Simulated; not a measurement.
What uniaxial strain ε_yy = +2.35 % does to Au

The parent structure is Au in the fcc (Cu type) structure (space group Fm-3m, No. 225; a = 4.1241 Å). Axes: x, y, z lie along the cube axes.

One thing is altered: the cell is stretched by 2.35 % along y with no lateral relaxation; the atoms relax in the strained cell.

The values are results of DFT with r2SCAN, PAW potentials and a 500 eV plane-wave cutoff, scalar-relativistic without spin-orbit coupling, not measurements. k-mesh 19×19×19 (Γ-centred); smearing 0.05 eV (Fermi–Dirac).

| quantity | base | changed | shift |
|---|---|---|---|
| volume per atom | 17.54 Å³ | 17.95 Å³ | +0.41 Å³ |
| space group | Fm-3m (No. 225) | I4/mmm (No. 139) | – |
| shortest interatomic distance | 2.916 Å | 2.916 Å | 0.000 Å |
| energy relative to the base (free energy F) | 0 meV/atom | +4.3 meV/atom | +4.3 meV/atom |
| pressure (mean of the normal stresses, compression positive) | 0.0 GPa | -3.3 GPa | -3.3 GPa |
| band gap | zero | zero | – |
| stress (xx, yy, zz, yz, xz, xy; compression positive) (rough) | – | (-3.2, -3.4, -3.2, 0.0, 0.0, 0.0) GPa | – |

Final structure:

```
CELL_PARAMETERS angstrom
      0.00000     2.11050     2.06204
      2.06204     0.00000     2.06204
      2.06204     2.11050     0.00000
ATOMIC_POSITIONS crystal
  Au 0.00000 0.00000 0.00000
```

Without a gap, meshes like the base's 19×19×19 leave anisotropic stresses uncertain by several tenths of a GPa, and small strain energies with them. No phonon test of stability was made.
